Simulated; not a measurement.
I on the 1x1 (0001) surface of hexagonal WC (cut with top plane W), one in a 1x1 cell, energies for each (7.4 Å²). Energies are against ½ I2(g), without zero-point or thermal terms; each row is named by its start.

Host crystal: hexagonal WC, a metal or without a clear band gap (PBE).

The numbers are results of PBE (plane waves to 420 eV, PAW), not measurements.

Question: Which site has the lowest adsorption energy?
A. top W
B. hollow W-W-W
C. bridge W-W (span 2.9 Å)

Answer: A, top W. Adsorption energies: top W 0.53 eV; bridge W-W (span 2.9 Å) 1.01 eV; hollow W-W-W 1.04 eV. Positive means uphill from the clean surface and ½ I2(g): at this coverage, with I atoms only 2.9 Å apart, none of the three sites binds iodine against the gas, and top W is the least unfavourable.
